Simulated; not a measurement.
# SrO: response to strain

Base system: SrO in the rock salt structure (space group Fm-3m, No. 225; a = 5.1949 Å). Axes: x, y, z lie along the cube axes.

Strains are applied to the cell and any free atomic positions relax; under biaxial strain the out-of-plane vector relaxes too.

Method: PBE, PAW, 420 eV (spin-orbit coupling left out).

Notes on the quantities. pressure: mean of the normal stresses, compression positive.

```json
[
 {"variant": "base", "pressure": "0.00 GPa", "smallest direct gap": "3.42 eV", "band gap": "3.33 eV"},
 {"variant": "biaxial strain −2.50 %, plane normal [111], relaxed out of plane", "pressure": "3.16 GPa", "smallest direct gap": "3.34 eV", "band gap": "3.27 eV"},
 {"variant": "biaxial strain −1.25 %, plane normal [111], relaxed out of plane", "pressure": "…", "smallest direct gap": "3.39 eV", "band gap": "3.30 eV"},
 {"variant": "biaxial strain −0.83 %, plane normal [111], relaxed out of plane", "pressure": "1.00 GPa", "smallest direct gap": "3.40 eV", "band gap": "3.31 eV"},
 {"variant": "biaxial strain −0.42 %, plane normal [111], relaxed out of plane", "pressure": "0.50 GPa", "smallest direct gap": "3.41 eV", "band gap": "3.32 eV"},
 {"variant": "biaxial strain +0.42 %, plane normal [111], relaxed out of plane", "pressure": "-0.48 GPa", "smallest direct gap": "3.42 eV", "band gap": "3.32 eV"},
 {"variant": "biaxial strain +0.83 %, plane normal [111], relaxed out of plane", "pressure": "-0.95 GPa", "smallest direct gap": "3.42 eV", "band gap": "3.31 eV"},
 {"variant": "biaxial strain +1.67 %, plane normal [111], relaxed out of plane", "pressure": "-1.85 GPa", "smallest direct gap": "3.42 eV", "band gap": "3.29 eV"},
 {"variant": "biaxial strain +2.08 %, plane normal [111], relaxed out of plane", "pressure": "-2.28 GPa", "smallest direct gap": "3.41 eV", "band gap": "…"},
 {"variant": "biaxial strain +2.50 %, plane normal [111], relaxed out of plane", "pressure": "-2.70 GPa", "smallest direct gap": "3.41 eV", "band gap": "3.27 eV"}
]
```

Q: Complete the table.

A: 
- biaxial strain −1.25 %, plane normal [111], relaxed out of plane, pressure: 1.52 GPa
- biaxial strain +2.08 %, plane normal [111], relaxed out of plane, band gap: 3.28 eV

Whether these cells are dynamically stable was not tested.
